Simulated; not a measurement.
Consider the following.

```xyz
2
Lattice="2.9184 0.0000 0.0000 -1.4592 2.5274 0.0000 0.0000 0.0000 2.8660" Properties=species:S:1:pos:R:3 pbc="T T T"
Ta     0.0000     0.0000     1.4330
N      1.4592     0.8425     0.0000
```

Calculation: PBEsol, rigid bands (plane waves, PAW, scalar-relativistic). Condition of this run: hydrostatic pressure 2 GPa (the target of the relaxation). How the cell was made: cell and atoms relaxed with PBEsol, then loaded as said.

Is this a good metal at this level?

No. No gap is resolved, and few carriers conduct, as in a semimetal or a zero-gap semiconductor. N(E_F) = 0.068 states/eV a cell at 300 K and the Drude plasma energy along the best axis is 1.16 eV, against 9 to 13 eV for Cu, Ag and Al at such levels.

Spin-orbit coupling is left out; it can open or close a small gap.
